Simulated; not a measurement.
```yaml
crystal:
  lattice:
    - [4.06417, 0.00000, 0.00000]
    - [0.00000, 5.74176, 0.00000]
    - [0.00000, 0.00000, 27.70951]
  atoms:
    - { symbol: Ge, position: [0.00000, 0.99056, 0.00156] }
    - { symbol: Ge, position: [0.50000, 0.24437, 0.00032] }
    - { symbol: Ge, position: [0.50000, 0.47983, 0.07540] }
    - { symbol: Ge, position: [0.00000, 0.73205, 0.07457] }
    - { symbol: Ge, position: [0.00000, 0.98231, 0.14845] }
    - { symbol: Ge, position: [0.50000, 0.23369, 0.14908] }
    - { symbol: Ge, position: [0.50000, 0.48231, 0.22248] }
    - { symbol: Ge, position: [0.00000, 0.73372, 0.22248] }
    - { symbol: Ge, position: [0.00000, 0.98231, 0.29652] }
    - { symbol: Ge, position: [0.50000, 0.23369, 0.29589] }
    - { symbol: Ge, position: [0.50000, 0.47983, 0.36956] }
    - { symbol: Ge, position: [0.00000, 0.73205, 0.37040] }
    - { symbol: Ge, position: [0.00000, 0.99056, 0.44341] }
    - { symbol: Ge, position: [0.50000, 0.24437, 0.44465] }
    - { symbol: Ga, position: [0.50000, 0.51471, 0.51494] }
    - { symbol: P, position: [0.00000, 0.75826, 0.51542] }
    - { symbol: Ga, position: [0.00000, 0.02138, 0.58405] }
    - { symbol: P, position: [0.50000, 0.26367, 0.58459] }
    - { symbol: Ga, position: [0.50000, 0.51833, 0.65357] }
    - { symbol: P, position: [0.00000, 0.76253, 0.65304] }
    - { symbol: Ga, position: [0.00000, 0.01809, 0.72248] }
    - { symbol: P, position: [0.50000, 0.26249, 0.72248] }
    - { symbol: Ga, position: [0.50000, 0.51833, 0.79140] }
    - { symbol: P, position: [0.00000, 0.76253, 0.79193] }
    - { symbol: Ga, position: [0.00000, 0.02138, 0.86092] }
    - { symbol: P, position: [0.50000, 0.26367, 0.86038] }
    - { symbol: Ga, position: [0.50000, 0.51471, 0.93002] }
    - { symbol: P, position: [0.00000, 0.75826, 0.92955] }
```

Values marked by level come from PBE (plane waves to 420 eV, PAW); HSE06 (plane waves to 420 eV, PAW); HSE06 with spin-orbit coupling (plane waves to 420 eV, PAW). Geometries and values that name no level are of the first. Values not marked SOC have no spin–orbit coupling; PBE gaps are too small against experiment. Its k-point mesh 8×6×1, Fermi–Dirac width 0.01 eV. HSE06 ran on meshes of its own (4×3×1, 5×4×5, 4×3×4, 4×3×5); its edges and gaps are taken over the mesh and over extra points off it, mostly where PBE has its edges.

Task: This cell holds two materials in layers. Name them, and give its gap and band alignment.

Result: A (110) superlattice of 7 layers of Ge and 7 of GaP (Ge in the diamond type, GaP in the zinc blende type), in-plane lattice that of GaAs; the cell holds Ge14Ga7P7; the substrate's cell, relaxed on its own mesh, departs from cubic by 0.1 %. Offsets are the edge of GaP less that of Ge.
```
Item                                                                                               Result
------------------------------------------------------------------------  -------------------------------
strain of bulk Ge held on this lattice, in plane and along the normal     -0.24 and -0.34 %, then +0.22 %
strain of bulk GaP held on this lattice, in plane and along the normal    +4.38 and +4.28 %, then -1.70 %
PBE gap of the superlattice over the mesh and listed points off it                          under 0.05 eV
HSE06 gap of the superlattice over the mesh and listed points off it                              0.64 eV
HSE06+SOC gap of the superlattice over the mesh and listed points off it                          0.60 eV
valence offset with the HSE06 line-up                                                            -0.82 eV
conduction offset with the HSE06 line-up                                                         +0.44 eV
valence offset (HSE06+SOC)                                                                       -0.90 eV
conduction offset (HSE06+SOC)                                                                    +0.43 eV
alignment (HSE06+SOC)                                                                 type I (straddling)
```
